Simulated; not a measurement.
The starting structures come from a database of crystals and need not be the phases stable at ambient conditions.

 Where the default PAW files enter, the runs use the earlier of the program's two default sets.

Consider the following.

```yaml
crystal:
  lattice:
    - [3.38795, 0.00000, 0.00000]
    - [0.00000, 6.58922, 0.00000]
    - [0.00000, 0.00000, 5.63274]
  atoms:
    - { symbol: Zr, position: [0.75000, 0.89158, 0.75154] }
    - { symbol: Zr, position: [0.25000, 0.10842, 0.24846] }
    - { symbol: Zr, position: [0.25000, 0.39158, 0.74846] }
    - { symbol: Zr, position: [0.75000, 0.60842, 0.25154] }
    - { symbol: O, position: [0.25000, 0.65924, 0.97802] }
    - { symbol: O, position: [0.75000, 0.34076, 0.02198] }
    - { symbol: O, position: [0.75000, 0.15924, 0.52198] }
    - { symbol: O, position: [0.25000, 0.84076, 0.47802] }
    - { symbol: O, position: [0.25000, 0.07650, 0.86074] }
    - { symbol: O, position: [0.75000, 0.92350, 0.13926] }
    - { symbol: O, position: [0.75000, 0.57650, 0.63926] }
    - { symbol: O, position: [0.25000, 0.42350, 0.36074] }
```

Space group of this cell: Pnma. The cell is taken as given; by r2SCAN its mean pressure is -9.1 GPa.

Calculation: r2SCAN (plane waves, PAW).

The current runs along the normal of the first two printed vectors; no spin-orbit coupling. Scaled by the factor s: both lengths across the current (ions clamped). Meshes 10×6×6 and 10×6 across the current in all rows.

| s | mean pressure (GPa) | slowest mid-gap decay constant κ (1/Å) |
|---|---|---|
| 0.98 | 1.7 | 0.467 |
| 1.00 | -9.1 | 0.451 |
| 1.02 | -17.8 | ? |

### Question
Take the slope of the slowest mid-gap decay constant κ against ln s from the two given rows, extrapolate to s = 1.02, and say what the run there gives.

### Answer
Slope = (0.467 − 0.451) / ln 0.98 = -0.792 1/Å. The line gives 0.451 + (-0.792) × ln 1.02 = 0.435 1/Å. The run gives 0.437 1/Å, 0.002 1/Å over the line, 11 % of the predicted step.
